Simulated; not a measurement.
Response to strain in HgSe

The reference is HgSe in the zinc blende structure (space group F-43m, No. 216; a = 6.2600 Å). Axes: x, y, z lie along the cube axes.

Strains are applied to the cell and any free atomic positions relax; under biaxial strain the out-of-plane vector relaxes too; under stress the whole cell relaxes.

Method: PBE, PAW, 420 eV (no SOC).

Notes on the quantities. pressure: mean of the normal stresses, compression positive; energy relative to the base: free energy F.

| change | space group | pressure | energy relative to the base | volume per atom |
|---|---|---|---|---|
| base | F-43m (No. 216) | 0.0 GPa | 0 meV/atom | 30.66 Å³ |
| biaxial strain −3.14 %, plane normal [001], relaxed out of plane | I-4m2 (No. 119) | 0.8 GPa | +7.2 meV/atom | 30.04 Å³ |
| biaxial strain −2.80 %, plane normal [001], relaxed out of plane | I-4m2 (No. 119) | 0.7 GPa | +5.7 meV/atom | 30.12 Å³ |
| biaxial strain −2.08 %, plane normal [001], relaxed out of plane | I-4m2 (No. 119) | 0.5 GPa | +3.1 meV/atom | 30.27 Å³ |
| biaxial strain +0.48 %, plane normal [001], relaxed out of plane | I-4m2 (No. 119) | -0.1 GPa | +0.2 meV/atom | 30.74 Å³ |
| biaxial strain −0.24 %, plane normal [111], relaxed out of plane | R3m (No. 160) | 0.1 GPa | +0.1 meV/atom | (withheld) |
| isotropic strain +2.47 % | F-43m (No. 216) | -2.6 GPa | +20 meV/atom | 32.99 Å³ |
| uniaxial strain ε_xx = −1.20 % | I-4m2 (No. 119) | 0.5 GPa | +0.7 meV/atom | 30.30 Å³ |
| uniaxial strain ε_yy = −0.71 % | I-4m2 (No. 119) | 0.3 GPa | +0.3 meV/atom | 30.45 Å³ |
| uniaxial stress, 3 GPa tension along x | I-4m2 (No. 119) | – | +28 meV/atom | 31.14 Å³ |

Some entries are withheld; estimate them.


- biaxial strain −0.24 %, plane normal [111], relaxed out of plane, volume per atom: 30.57 Å³

Stability under load was not tested beyond the relaxation. The final runs are not spin-polarised.
